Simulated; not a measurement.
A computed series for MgB2: pressure series

Consider MgB₂ (space group P6/mmm, No. 191; a = 3.074 Å, c = 3.528 Å).

Cell and atoms are relaxed at each pressure.

Method: plane-wave PAW DFT at the PBE level (unnamed code 420 eV), no spin-orbit coupling.

Notes on the quantities. enthalpy: H = E + PV relative to the base's energy.

```csv
change,enthalpy,c/a ratio,volume per atom
base,–,1.147,9.62 Å³
pressure −2 GPa,-0.12 eV/atom,1.151,9.76 Å³
pressure −1 GPa,-0.06 eV/atom,1.149,9.69 Å³
pressure 0.9 GPa,+0.05 eV/atom,1.146,9.56 Å³
pressure 2.1 GPa,+0.13 eV/atom,(withheld),9.49 Å³
pressure 4.5 GPa,+0.27 eV/atom,1.140,9.34 Å³
pressure 9 GPa,+0.53 eV/atom,1.133,9.09 Å³
pressure 15 GPa,+0.86 eV/atom,1.125,8.80 Å³
pressure 22.5 GPa,+1.26 eV/atom,(withheld),8.49 Å³
pressure 30 GPa,+1.66 eV/atom,1.108,(withheld)
```

### Question
What belongs in the blanks?

### Answer

- pressure 2.1 GPa, c/a ratio: 1.144
- pressure 22.5 GPa, c/a ratio: 1.116
- pressure 30 GPa, volume per atom: 8.22 Å³

Load acts through the strain it causes; cell and atoms are relaxed under it. Stability against distortions was not tested. Competing high-pressure phases were not computed. The final runs are not spin-polarised.
